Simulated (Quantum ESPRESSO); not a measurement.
**A self-consistent single point of CdSnTe2 (R-3m, 4 atoms in the cell) with Quantum ESPRESSO**

Level of theory: PBEsol, GBRV 1.5 ultrasoft (PBESOL) pseudopotentials (plane waves; Quantum ESPRESSO).

Input:

```fortran
&control
 calculation = 'scf'
 prefix = 'run'
 outdir = './tmp'
 pseudo_dir = './'
 tprnfor = .true.
 tstress = .true.
/
&system
 ibrav = 0
 nat = 4
 ntyp = 3
 ecutwfc = 40
 ecutrho = 200
 occupations = 'smearing'
 smearing = 'cold'
 degauss = 0.019992
/
&electrons
 conv_thr = 1.0d-9
/
ATOMIC_SPECIES
Cd   112.4140  cd_pbesol_v1.uspp.F.UPF
Sn   118.7100  sn_pbesol_v1.4.uspp.F.UPF
Te   127.6000  te_pbesol_v1.uspp.F.UPF
ATOMIC_POSITIONS alat
Cd    0.0000000000    0.0000000000    0.0000000000
Sn    0.0000000000    0.0000000000    1.4094203314
Te    0.0000000000    0.0000000000    2.1017191417
Te    0.0000000000    0.0000000000    0.7171215211
K_POINTS automatic
7 7 7  0 0 0
CELL_PARAMETERS angstrom
   2.2110457085     1.2765478350     7.0095320000
  -2.2110457085     1.2765478350     7.0095320000
   0.0000000000    -2.5530956700     7.0095320000
```

Output (repeated stretches shortened):

```
     Message from routine setup:
     using ibrav=0 with symmetry is DISCOURAGED, use correct ibrav instead
     G-vector sticks info
     --------------------
     sticks:   dense  smooth     PW     G-vecs:    dense   smooth      PW
     Sum        1787    1427    443                38267    27263    4805

     bravais-lattice index     =            0
     lattice parameter (alat)  =      14.0974  a.u.
     unit-cell volume          =     801.0723 (a.u.)^3
     number of atoms/cell      =            4
     number of atomic types    =            3
     number of electrons       =        38.00
     number of Kohn-Sham states=           23
     kinetic-energy cutoff     =      40.0000  Ry
     charge density cutoff     =     200.0000  Ry
     scf convergence threshold =      1.0E-09
     mixing beta               =       0.7000
     number of iterations used =            8  plain     mixing
     Exchange-correlation= SLA  PW   PSX  PSC
                           (   1   4  10   8   0   0   0)

     crystal axes: (cart. coord. in units of alat)
               a(1) = (   0.296386   0.171119   0.939614 )
               a(2) = (  -0.296386   0.171119   0.939614 )
               a(3) = (   0.000000  -0.342237   0.939614 )

     reciprocal axes: (cart. coord. in units 2 pi/alat)
               b(1) = (  1.686988  0.973983  0.354756 )
               b(2) = ( -1.686988  0.973983  0.354756 )
               b(3) = (  0.000000 -1.947966  0.354756 )

     ./cd_pbesol_v1.uspp.F.UPF
     Pseudo is Ultrasoft + core correction, Zval = 12.0
     Using radial grid of  889 points,  6 beta functions with:
     Q(r) pseudized with  6 coefficients,  rinner =    1.000   1.000   1.000
                                                       1.000   1.000

     ./sn_pbesol_v1.4.uspp.F.UPF
     Pseudo is Ultrasoft + core correction, Zval = 14.0
     Using radial grid of  891 points,  6 beta functions with:
     Q(r) pseudized with  8 coefficients,  rinner =    1.350   1.350   1.350
                                                       1.350   1.350

     ./te_pbesol_v1.uspp.F.UPF
     Pseudo is Ultrasoft + core correction, Zval =  6.0
     Using radial grid of  891 points,  5 beta functions with:
     Q(r) pseudized with  6 coefficients,  rinner =    1.800   1.800   1.800
                                                       1.800   1.800

     atomic species   valence    mass     pseudopotential
     Cd               12.00   112.41400     Cd( 1.00)
     Sn               14.00   118.71000     Sn( 1.00)
     Te                6.00   127.60000     Te( 1.00)

     12 Sym. Ops., with inversion, found

   Cartesian axes

     site n.     atom                  positions (alat units)
         1        Cd     tau(   1) = (   0.0000000   0.0000000   0.0000000  )
         2        Sn     tau(   2) = (   0.0000000   0.0000000   1.4094203  )
         3        Te     tau(   3) = (   0.0000000   0.0000000   2.1017191  )
         4        Te     tau(   4) = (   0.0000000   0.0000000   0.7171215  )

     number of k points=    44  Marzari-Vanderbilt smearing, width (Ry)=  0.0200
                       cart. coord. in units 2pi/alat
        k(    1) = (   0.0000000   0.0000000   0.0000000), wk =   0.0058309
        k(    2) = (   0.0000000  -0.2782809   0.0506794), wk =   0.0349854
        k(    3) = (   0.0000000  -0.5565618   0.1013588), wk =   0.0349854
   [... 41 lines left out ...]

     Dense  grid:    38267 G-vectors     FFT dimensions: (  64,  64,  64)

     Smooth grid:    27263 G-vectors     FFT dimensions: (  60,  60,  60)

     Initial potential from superposition of free atoms

     starting charge      36.4995, renormalised to      38.0000

     negative rho (up, down):  2.112E-02 0.000E+00

     Self-consistent Calculation

     iteration #  1     ecut=    40.00 Ry     beta= 0.70
     Davidson diagonalization with overlap
     ethr =  1.00E-02,  avg # of iterations =  2.0

     negative rho (up, down):  1.955E-02 0.000E+00

     total energy              =    -326.05901732 Ry
     estimated scf accuracy    <       0.64296104 Ry

     iteration #  2     ecut=    40.00 Ry     beta= 0.70
     Davidson diagonalization with overlap
     ethr =  1.69E-03,  avg # of iterations =  2.1

     negative rho (up, down):  2.065E-02 0.000E+00

     total energy              =    -326.25250936 Ry
     estimated scf accuracy    <       0.35230568 Ry

     iteration #  3     ecut=    40.00 Ry     beta= 0.70
     Davidson diagonalization with overlap
     ethr =  9.27E-04,  avg # of iterations =  2.2

     negative rho (up, down):  2.069E-02 0.000E+00

     total energy              =    -326.32610730 Ry
     estimated scf accuracy    <       0.07398808 Ry

   [... 6 blocks of this kind left out ...]

     iteration # 10     ecut=    40.00 Ry     beta= 0.70
     Davidson diagonalization with overlap
     ethr =  2.13E-10,  avg # of iterations =  4.1

     negative rho (up, down):  2.080E-02 0.000E+00

     total energy              =    -326.34242350 Ry
     estimated scf accuracy    <          2.5E-09 Ry

     iteration # 11     ecut=    40.00 Ry     beta= 0.70
     Davidson diagonalization with overlap
     ethr =  6.54E-12,  avg # of iterations =  7.9

     negative rho (up, down):  2.080E-02 0.000E+00

     End of self-consistent calculation

          k = 0.0000 0.0000 0.0000 (  3471 PWs)   bands (ev):

   -13.7813 -13.7813 -13.7694 -13.7687 -13.7687  -4.5971  -3.3191  -0.9675
    -0.9675  -0.9157  -0.7938  -0.7938   0.6453   5.3991   6.2713   6.2713
     6.4219   6.6867   6.6867   8.7794   9.2511   9.2511  10.2908

          k = 0.0000-0.2783 0.0507 (  3440 PWs)   bands (ev):

   -13.7827 -13.7802 -13.7695 -13.7682 -13.7682  -4.4456  -3.3004  -0.9561
    -0.9290  -0.8731  -0.7941  -0.7908   0.7560   4.2367   5.3137   6.0729
     6.3347   6.3841   7.3977   8.4336   9.8075   9.8245  11.2796

   [... 42 blocks of this kind left out ...]

     the Fermi energy is     7.7565 ev

!    total energy              =    -326.34242351 Ry
     estimated scf accuracy    <          2.1E-10 Ry
     smearing contrib. (-TS)   =       0.00038444 Ry
     internal energy E=F+TS    =    -326.34280795 Ry

     The total energy is F=E-TS. E is the sum of the following terms:
     one-electron contribution =    -103.02815914 Ry
     hartree contribution      =      77.18152827 Ry
     xc contribution           =    -110.26438407 Ry
     ewald contribution        =    -190.23179301 Ry

     convergence has been achieved in  11 iterations

     negative rho (up, down):  2.080E-02 0.000E+00

     Forces acting on atoms (cartesian axes, Ry/au):

     atom    1 type  1   force =     0.00000000   -0.00000000   -0.00000000
     atom    2 type  2   force =     0.00000000   -0.00000000    0.00000000
     atom    3 type  3   force =     0.00000000    0.00000000    0.00079832
     atom    4 type  3   force =     0.00000000    0.00000000   -0.00079832

     Total force =     0.001129     Total SCF correction =     0.000017

     negative rho (up, down):  2.080E-02 0.000E+00
          total   stress  (Ry/bohr**3)                   (kbar)     P=      -13.88
  -0.00010487  -0.00000000   0.00000000          -15.43       -0.00        0.00
  -0.00000000  -0.00010487  -0.00000000           -0.00      -15.43       -0.00
   0.00000000   0.00000000  -0.00007330            0.00        0.00      -10.78

   JOB DONE.
```

The run converged in 11 iterations.

The starting cell comes from a database of computed structures (which also holds hypothetical and non-ambient phases and stackings), without a prior relaxation at this level. Its lattice was rescaled by a random factor within 2.5 % of one. The run gives no clean gap (levels at the Fermi energy touch, overlap or are partly filled at this smearing), which alone does not show that the compound is a metal.

Cost on one core of a shared machine: roughly 2 min.
